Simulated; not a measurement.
H on the unreconstructed (0001) surface of Ti2AlC (top plane Al), one in a 2x2 cell, started at the site 'bridge Al-Al (span 3.1 Å)'

Calculation: PBE (plane waves to 420 eV, PAW).

Slab: 37 atoms, 13.7 Å thick at the start under the adsorbate; k 5x5x1, smearing 0.1 eV, dipole-corrected; 16 atoms held, the rest relaxed; start symmetry kept, larger cells not searched; no spin, no spin-orbit, no U, no dispersion correction.

adsorption energy against ½ H2(g): 0.27 eV
work function of the top face: 4.24 eV
change of the work function: 0.061 eV
shift of the top vacuum level against the same slab when clean: 0.054 eV
energy released by relaxation: 0.33 eV
height of the binding atom over the top host atoms: 1.184 Å
nearest host atoms of the binding atom: Al at 1.84 Å, Al at 1.84 Å, Al at 2.77 Å
host atoms bonded to the adsorbate at the end: 2 Al
largest move of a host atom: 0.17 Å
cost: roughly 8 core-minutes

Negative values mean binding.
